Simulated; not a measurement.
The starting structures come from a database of crystals and need not be the phases stable at ambient conditions.

 Where the default PAW files enter, the runs use the earlier of the program's two default sets.

**Evanescent states of KAg2AsO4 (I-42m, not sure to be the ambient phase, 8 atoms a cell, 16.3 Å³ an atom, -5 GPa at this level) along the normal of (001)**

The numbers are results of r2SCAN (plane waves, PAW), not measurements.

The gap is the functional's own, uncorrected, and κ follows it; spin-orbit coupling is left out.

Energies count from the valence-band top; κ is the least over a 6×6 mesh across the current.

```json
[
 {"E (eV)": "0.03", "κ (1/Å)": "0.121", "where": "Γ"},
 {"E (eV)": "0.07", "κ (1/Å)": "0.188", "where": "Γ"},
 {"E (eV)": "0.12", "κ (1/Å)": "0.182", "where": "Γ"},
 {"E (eV)": "0.17", "κ (1/Å)": "(withheld)", "where": "Γ"},
 {"E (eV)": "0.23", "κ (1/Å)": "(withheld)", "where": "Γ"},
 {"E (eV)": "0.28", "κ (1/Å)": "(withheld)", "where": "Γ"},
 {"E (eV)": "0.33", "κ (1/Å)": "(withheld)", "where": "Γ"},
 {"E (eV)": "0.38", "κ (1/Å)": "(withheld)", "where": "Γ"},
 {"E (eV)": "0.42", "κ (1/Å)": "(withheld)", "where": "Γ"},
 {"E (eV)": "0.47", "κ (1/Å)": "0.109", "where": "Γ"},
 {"E (eV)": "0.53", "κ (1/Å)": "0.089", "where": "Γ"},
 {"E (eV)": "0.57", "κ (1/Å)": "0.062", "where": "Γ"}
]
```

**Question.** What belongs in the gaps?

**Answer.** 
- 0.17, κ (1/Å): 0.176
- 0.23, κ (1/Å): 0.168
- 0.28, κ (1/Å): 0.160
- 0.33, κ (1/Å): 0.150
- 0.38, κ (1/Å): 0.139
- 0.42, κ (1/Å): 0.125
